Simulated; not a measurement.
Take CaS in the rock salt structure (space group Fm-3m, No. 225; a = 5.712 Å) as the base. Axes: x, y, z lie along the cube axes.

Calculations: PBE (PAW; 420 eV plane waves; without spin-orbit coupling).

Strains are applied to the cell and any free atomic positions relax; under biaxial strain the out-of-plane vector relaxes too.

One change was made to it. Results:

The band gap decreases by 0.06 eV (2.38 eV → 2.32 eV); the smallest direct gap shrinks by 0.05 eV to 3.13 eV; the energy goes up by 6.9 meV/atom.

Problem. Name the change that was made.
A) biaxial strain +2.08 %, plane normal [111], relaxed out of plane
B) biaxial strain +0.42 %, plane normal [111], relaxed out of plane
C) biaxial strain −1.67 %, plane normal [111], relaxed out of plane
D) biaxial strain −2.08 %, plane normal [111], relaxed out of plane

Solution. A, biaxial strain +2.08 %, plane normal [111], relaxed out of plane. For comparison, the band gap in the other runs: biaxial strain −2.08 %, plane normal [111], relaxed out of plane gives 2.25 eV; biaxial strain −1.67 %, plane normal [111], relaxed out of plane gives 2.28 eV; biaxial strain +0.42 %, plane normal [111], relaxed out of plane gives 2.37 eV.

Whether these cells are dynamically stable was not tested.
